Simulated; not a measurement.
Pb, response to strain

Take Pb in the fcc (Cu type) structure (space group Fm-3m, No. 225; a = 4.934 Å; relaxed with 0.1 eV smearing) as the base. Axes: x, y, z lie along the cube axes.

Strains are applied to the cell and any free atomic positions relax; under biaxial strain the out-of-plane vector relaxes too.

Computed with PBEsol, no spin-orbit coupling.

Notes on the quantities. in-plane stress: mean in-plane stress (compression positive).

```csv
variant,ratio −ε⊥/ε∥,in-plane stress
"biaxial strain −3.00 %, plane normal [001], relaxed out of plane",1.57,…
"biaxial strain −2.50 %, plane normal [001], relaxed out of plane",1.57,+0.9 GPa
"biaxial strain −1.50 %, plane normal [001], relaxed out of plane",1.55,+0.5 GPa
"biaxial strain −1.00 %, plane normal [001], relaxed out of plane",1.51,+0.4 GPa
"biaxial strain −0.50 %, plane normal [001], relaxed out of plane",–,+0.2 GPa
"biaxial strain +1.00 %, plane normal [001], relaxed out of plane",1.50,-0.3 GPa
"biaxial strain +1.50 %, plane normal [001], relaxed out of plane",1.50,-0.5 GPa
"biaxial strain +2.00 %, plane normal [001], relaxed out of plane",1.51,…
"biaxial strain +3.00 %, plane normal [001], relaxed out of plane",1.54,…
```

**Question.** Complete the table.

**Answer.** 
- biaxial strain −3.00 %, plane normal [001], relaxed out of plane, in-plane stress: +1.2 GPa
- biaxial strain +2.00 %, plane normal [001], relaxed out of plane, in-plane stress: -0.6 GPa
- biaxial strain +3.00 %, plane normal [001], relaxed out of plane, in-plane stress: -0.8 GPa

Whether these cells are dynamically stable was not tested.
